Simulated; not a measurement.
Rock-salt AlN is the high-pressure phase; at ambient conditions AlN is wurtzite.

Crystal: AlN (Fm-3m, rock salt, 6 atoms in a hexagonal cell, 8.2 Å³ an atom); both levels run on this one cell.

Complex bands along the body diagonal of the rock-salt cube (the c axis of the hexagonal cell) by the program (plane waves, PAW, no spin-orbit coupling). r2SCAN gives a gap of 5.54 eV and a slowest mid-gap decay of 0.327 1/Å.

**Question.** What does PBE give on the same cell, and what does that do to the current through 2 nm?

**Answer.** Gap 4.69 eV, κ = 0.306 1/Å. The mid-gap transmission through 2 nm changes by exp(2 × 20 × (0.327 − 0.306)) = a factor of 2.3 against r2SCAN.

The program is a code for electronic structure.
